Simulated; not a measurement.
Start of a relaxation of (Zr,Sc)(O,F)O alloy cell Sc3ZrF3O5 (baddeleyite start), prepared with a machine-learned potential:

```
CELL_PARAMETERS angstrom
      4.32272     0.02196     5.25446
     -5.18840     5.18605    -0.00708
     -5.27717    -5.27495     0.02244
ATOMIC_POSITIONS crystal
  Sc 0.69268 0.95241 0.46663
  Zr 0.71077 0.43167 0.96478
  Sc 0.29288 0.56689 0.03946
  Sc 0.29135 0.03651 0.52130
  Sc 0.79719 0.03452 0.07566
  Zr 0.77552 0.52006 0.56008
  Sc 0.22024 0.48199 0.44100
  Sc 0.21101 0.96785 0.93126
  O  0.99211 0.13822 0.39063
  O  0.98497 0.63719 0.89483
  O  0.00951 0.36436 0.10524
  O  0.01346 0.85556 0.61226
  O  0.50998 0.58657 0.34882
  O  0.51556 0.10987 0.86211
  O  0.48478 0.89223 0.13348
  O  0.49490 0.41546 0.65584
  O  0.34247 0.79588 0.46952
  F  0.34593 0.30955 0.97811
  F  0.66204 0.69348 0.02979
  O  0.65301 0.20578 0.52186
  F  0.16068 0.52623 0.69992
  F  0.15051 0.01965 0.18166
  F  0.85205 0.98195 0.81517
  F  0.83639 0.47611 0.30058
```

Method: PBE (plane waves to 420 eV, PAW). No spin–orbit coupling. Its k-point mesh 4×4×4, Fermi–Dirac width 0.01 eV.

Held fixed: nothing of the cell; free forces relaxed under 0.03 eV/Å.

Question: What does it relax into, and how much energy is released?

Answer: The energy falls by 0.053 eV, and the end has space group P1.

```
CELL_PARAMETERS angstrom
      4.32693     0.03295     5.22809
     -5.17616     5.14388    -0.01024
     -5.30393    -5.27129     0.02908
ATOMIC_POSITIONS crystal
  Sc 0.69355 0.95162 0.46670
  Zr 0.71132 0.43493 0.96541
  Sc 0.29158 0.56540 0.03966
  Sc 0.29504 0.03993 0.52346
  Sc 0.79920 0.03552 0.07554
  Zr 0.77625 0.51862 0.55938
  Sc 0.22233 0.48377 0.44229
  Sc 0.20693 0.96608 0.92985
  O  0.98960 0.13632 0.38764
  O  0.98311 0.63445 0.89175
  O  0.00972 0.36756 0.10759
  O  0.01515 0.85579 0.61388
  O  0.51032 0.58890 0.35141
  O  0.51792 0.11341 0.86564
  O  0.48209 0.88918 0.13126
  O  0.49590 0.41273 0.65463
  O  0.34254 0.79727 0.47098
  F  0.34688 0.30922 0.98032
  F  0.66103 0.69300 0.02665
  O  0.65409 0.20533 0.52003
  F  0.15988 0.52361 0.70036
  F  0.14820 0.01388 0.18192
  F  0.85306 0.98621 0.81459
  F  0.83431 0.47729 0.29907
```
